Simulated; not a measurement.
Cost and result by functional for the adsorption energy of H on the 1x1 (111) surface of fcc Ag, one in a 2x2 cell, started at the site 'hollow Ag-Ag-Ag over Ag at depth 2.4 Å', in the program (plane waves, PAW). Single points on the PBE structure, on one kind of machine; costs are rough ratios of the slab run's core time (references not counted) to the cheapest single point. r2SCAN's cost holds its higher cutoff (500 against 420 eV). Differences are taken against r2SCAN for comparison alone: no measured value is at hand, so the table doesn't rank accuracy.

Model: 17-atom slab, 7.1 Å thick at the start under the adsorbate (thin: gaps and levels are the slab's own), 6x6x1 mesh, Fermi-Dirac 0.1 eV, dipole correction, 8 atoms held, the rest relaxed; symmetry of the start imposed; no spin, no spin-orbit, no U, no dispersion correction. At the end it is bonded to 3 Ag. In PBE it is, or lies within 0.03 eV of, the lowest of the starts that converged. These notes are the PBE run's. Adsorption energies are against ½ H2(g). A negative adsorption energy means that the adsorbate is more stable on the surface than in its reference.

```json
[
 {"functional": "RPBE", "relative cost": "1", "adsorption energy (eV)": "0.43", "less r2SCAN (eV)": "0.20"},
 {"functional": "r2SCAN", "relative cost": "2", "adsorption energy (eV)": "0.23", "less r2SCAN (eV)": "0.00"},
 {"functional": "PBE (the relaxed run's value)", "relative cost": "–", "adsorption energy (eV)": "0.27", "less r2SCAN (eV)": "0.04"}
]
```

The values span 0.20 eV, while the single points' costs differ by a factor of roughly 2. Differences are of unrounded values.

The program is an electronic-structure code.
